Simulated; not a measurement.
A self-consistent single point of KI (Fm-3m, 2 atoms in the cell) with the unnamed code.

Level of theory: PBE, PAW files (plane waves; the unnamed code).

```
CELL_PARAMETERS angstrom
      0.00000     3.55448     3.55448
      3.55448     0.00000     3.55448
      3.55448     3.55448     0.00000
ATOMIC_POSITIONS crystal
  K  0.00000 0.00000 0.00000
  I  0.50000 0.50000 0.50000
```

Reference input (self-consistent single point, DFT, HSE06, plane waves, PAW files made with PBE): basis.ecutwfc = 420 eV; kpoints.mp_grid.grid = 6 6 6; hamiltonian.xc = hse06; hamiltonian.pseudopotentials = {kind: paw} (the program's default PAW files); scf.occupations.method = fixed. This run's input differs from it in these lines:

Unnamed-code input:
```diff
@@ -13,3 +13,3 @@
 hamiltonian:
-  xc: hse06
+  xc: pbe
   pseudopotentials: { paw: { folder: ./paw }, kind: paw }
```

The program printed (abridged):

```
SCF iter   1: F=—  HF=-9055.056901 eV  |F-HF|=—  |Δ(HF+E_count)|=         —  Δρ=4.13e-2  dr2=2.94e0  ethr=3.10e-3  ⟨swp⟩=5.1  Hψ=1291  notcnv=0  defer=23
all-band conjugate gradients solve this SCF's bands
preconditioner: auto → none
SCF iter   2: F=—  HF=-9053.794788 eV  |F-HF|=—  |Δ(HF+E_count)|=    1.26e0  Δρ=9.23e-3  dr2=1.11e-1  ethr=3.10e-3  ⟨swp⟩=4.4  Hψ=790  notcnv=0  defer=25
SCF iter   3: F=—  HF=-9053.790183 eV  |F-HF|=—  |Δ(HF+E_count)|=   4.61e-3  Δρ=4.61e-3  dr2=1.78e-2  ethr=4.25e-4  ⟨swp⟩=3.2  Hψ=459  notcnv=0  defer=30
   [... lines left out ...]
SCF iter   5: F=—  HF=-9053.801558 eV  |F-HF|=—  |Δ(HF+E_count)|=   6.54e-4  Δρ=1.69e-4  dr2=2.01e-5  ethr=2.46e-6  ⟨swp⟩=2.4  Hψ=437  notcnv=0  defer=30
SCF iter   6: F=—  HF=-9053.801564 eV  |F-HF|=—  |Δ(HF+E_count)|=   5.77e-6  Δρ=5.71e-5  dr2=2.90e-6  ethr=7.71e-8  ⟨swp⟩=2.0  Hψ=511  notcnv=0  defer=30
SCF iter   7: F=—  HF=-9053.801563 eV  |F-HF|=—  |Δ(HF+E_count)|=   1.64e-6  Δρ=1.41e-5  dr2=1.55e-7  ethr=1.11e-8  ⟨swp⟩=2.0  Hψ=480  notcnv=0  defer=30
SCF iter   8: F=-9053.801562 eV  HF=-9053.801562 eV  |F-HF|=6.66e-10  |Δ(HF+E_count)|=   8.31e-8  Δρ=1.08e-6  dr2=8.31e-10  ethr=3.85e-10  ⟨swp⟩=9.3  Hψ=1636  notcnv=0
SCF 1 converged in 8 iterations: F = -9053.801562 eV  dr2 = 8.31e-10
Free energy (F): -9053.801562 eV
Internal energy: -9053.801562 eV  (E = F + TS)
E sigma→0 (E₀):  -9053.801562 eV
Fermi energy:    2.161239 eV
--- Forces (eV/Å), atoms counted from 1 ---
  atom   1  K     -0.00000000     0.00000000    -0.00000000
  atom   2  I      0.00000000     0.00000000     0.00000000
--- Stress (GPa, compression-positive) ---
        0.352659      -0.000000      -0.000000
       -0.000000       0.352659       0.000000
        0.000000       0.000000       0.352659
  P = ⅓ Tr σ = 0.3527 GPa (3.527 kbar)
  The stress holds the Pulay correction. Without it, at fixed plane waves, as pw.x and ABINIT print it: P = 0.3477 GPa
```

The run converged in 8 iterations. Against the reference run the pressure goes from 0.17 to 0.35 GPa and the gap on the mesh goes from 4.919 to 3.924 eV.

The starting cell comes from a database of computed structures (which also holds hypothetical and non-ambient phases and stackings), without a prior relaxation at this level. Its lattice was rescaled by a random factor within 2.5 % of one. Spin-orbit coupling is off. The unnamed code's pressure includes its estimate of the finite-basis (Pulay) stress.
